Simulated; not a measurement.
SrTiO₃ under load (space group P4/mmm), PBEsol with spin-orbit coupling, rigid bands. Condition of this run: uniaxial stress zz = 1 GPa (compression positive) (the target of the relaxation). Band gap 1.83 eV, N_c = 5.04e19 cm⁻³ and N_v = 2.09e20 cm⁻³ at 300 K, conductivity masses along y (a = (3.89, 0.00, 0.00) Å; b = (0.00, 3.89, 0.00) Å; c = (0.00, 0.00, 3.88) Å) of 0.627 mₑ (electrons) and 1.92 mₑ (holes). Take k_BT = 0.02585 eV.

### Question
Find the intrinsic carrier density and the intrinsic Fermi level.

### Answer
n_i = √(N_c N_v) exp(−E_g/2k_BT) = 1.03e20 × exp(−35.39) = 4.4e4 cm⁻³. The level lies (k_BT/2) ln(N_v/N_c) = 18 meV from mid-gap (positive towards the conduction band). Each 0.1 eV added to the gap lowers n_i by a factor of 6.9.

### Question
A film of it is 3 nm thick, with its normal along the direction named. Estimate the confinement energies in an infinite well.

### Answer
ħ²π²/(2m t²) = 0.376 eV·nm²/(m/mₑ × t²) gives 66.6 meV for electrons and 21.8 meV for holes, so the gap would widen to about 1.92 eV. Finite barriers and nonparabolic bands lower this, and with several valleys or bands the heaviest mass along the normal sets the lowest level, not this average.

### Question
What built-in voltage has an abrupt junction with N_A = 1e17 and N_D = 1e18 cm⁻³, all dopants ionised?

### Answer
V_bi = E_g/e − (k_BT/e) ln(N_c N_v/(N_A N_D)) = 1.83 − 0.02585 × 11.56 = 1.53 V, for the computed gap.

Rigid bands with the computed gap; masses take one relaxation time for all states.
